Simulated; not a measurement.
The reference is TlBr in the CsCl type structure (space group Pm-3m, No. 221; a = 3.840 Å).

Structures relaxed with LDA, scalar-relativistic without spin-orbit coupling.

Base:

Simulated powder pattern, Cu Kα1, λ = 1.54056 Å (kinematic, ideal powder, no thermal factors, no anomalous dispersion; the 10 strongest lines at most, above 2 %, up to 2θ = 90°):

| 2θ (°) | I/Imax (%) | hkl |
|---|---|---|
| 23.15 | 21 | (100) |
| 32.96 | 100 | (110) |
| 40.67 | 7.0 | (111) |
| 47.31 | 18 | (200) |
| 53.31 | 9.9 | (210) |
| 58.87 | 39 | (211) |
| 69.14 | 12 | (220) |
| 74.01 | 4.9 | (300) |
| 78.75 | 17 | (310) |
| 88.05 | 4.5 | (222) |

One thing is altered: the cell is scaled by 1.0300 in all directions, atoms relaxed at fixed cell.

Question: How do the reflections move or split?

Answer: 
Simulated powder pattern, Cu Kα1, λ = 1.54056 Å (kinematic, ideal powder, no thermal factors, no anomalous dispersion; the 10 strongest lines at most, above 2 %, up to 2θ = 90°):

```
2θ (°)  I/Imax (%)    hkl
------  ----------  -----
22.46           20  (100)
31.98          100  (110)
39.43          7.0  (111)
45.85           19  (200)
51.64           10  (210)
56.99           39  (211)
66.86           12  (220)
71.51          4.9  (221)
76.04           17  (310)
84.86          4.4  (222)
```

The indices refer to the base's conventional cell; one index is shown for lines that coincide.

The cells carry an imposed strain or load. Stability against distortions was not tested.
